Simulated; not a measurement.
SnO2 (P4_2/mnm), PBE, rigid bands: Condition of this run: functional PBE, cell relaxed with it. band gap 0.68 eV, N_c = 1.76e18 cm⁻³ and N_v = 4.94e19 cm⁻³ at 300 K, conductivity masses along z (a = (4.83, 0.00, 0.00) Å; b = (0.00, 4.83, 0.00) Å; c = (0.00, 0.00, 3.24) Å) of 0.165 mₑ (electrons) and 2.13 mₑ (holes). Take k_BT = 0.02585 eV.

Problem. A film of it is 5 nm thick, with its normal along the direction named. Estimate the confinement energies in an infinite well.

Solution. ħ²π²/(2m t²) = 0.376 eV·nm²/(m/mₑ × t²) gives 91.2 meV for electrons and 7.06 meV for holes, so the gap would widen to about 0.78 eV. Finite barriers and nonparabolic bands lower this, and with several valleys or bands the heaviest mass along the normal sets the lowest level, not this average.

Problem. Find the intrinsic carrier density and the intrinsic Fermi level.

Solution. n_i = √(N_c N_v) exp(−E_g/2k_BT) = 9.32e18 × exp(−13.15) = 1.8e13 cm⁻³. The level lies (k_BT/2) ln(N_v/N_c) = 43 meV from mid-gap (positive towards the conduction band). Each 0.1 eV added to the gap lowers n_i by a factor of 6.9. PBE puts the gap of SnO2, a wide-gap oxide, far below the measured one, so this n_i is many orders of magnitude above that of the real material.

Problem. What thermal injection velocity √(2k_BT/πm) limits a ballistic channel along the direction named?

Solution. 1.32e7 cm/s for electrons and 3.69e6 cm/s for holes, a ratio of √(m_h/m_e) = 3.59, for dilute carriers.

Rigid, parabolic bands with the computed gap; masses take one relaxation time for all states. Spin-orbit coupling is left out; where it splits the top of the valence band, N_v and the p-type Seebeck coefficient come out somewhat high without it.
